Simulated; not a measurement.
Reference: Si (P6_3/mmc), r2SCAN with spin-orbit coupling, rigid bands (plane waves, PAW); axes and stresses refer to this cell.

```xyz
4
Lattice="3.8323 0.0000 0.0000 -1.9161 3.3189 0.0000 0.0000 0.0000 6.3408" Properties=species:S:1:pos:R:3 pbc="T T T"
Si     0.0000     2.2126     0.3998
Si     1.9161     1.1063     5.9410
Si     1.9161     1.1063     3.5702
Si     0.0000     2.2126     2.7706
```

* **electron conductivity mass**: 0.28 mₑ
* **Seebeck coefficient, p-type 1e19 cm⁻³**: 239 μV/K
* **band gap**: 0.59 eV

**Question.** Change: hydrostatic pressure -2 GPa. What happens to electron conductivity mass, Seebeck coefficient, p-type 1e19 cm⁻³, band gap?

**Answer.** electron conductivity mass moves little, to 0.28 mₑ; Seebeck coefficient, p-type 1e19 cm⁻³ moves little, to 241 μV/K; band gap goes up to 0.64 eV.

**Question.** Change: hydrostatic pressure 10 GPa. What happens to electron conductivity mass, Seebeck coefficient, p-type 1e19 cm⁻³, band gap?

**Answer.** electron conductivity mass decreases to 0.27 mₑ; Seebeck coefficient, p-type 1e19 cm⁻³ moves little, to 233 μV/K; band gap falls to 0.39 eV.

Masses are for dilute carriers at 300 K, harmonic means over directions unless an axis is named. Seebeck coefficients are for the stated density at 300 K, with one relaxation time for all states and whether or not that doping can be reached. Stresses and pressures are the targets of the relaxation.  The structure type is held under load, also where the real crystal would transform.

Si (P6_3/mmc) is not the form stable at room temperature and pressure; it is a metastable, high-pressure, high- or low-temperature or hypothetical form.
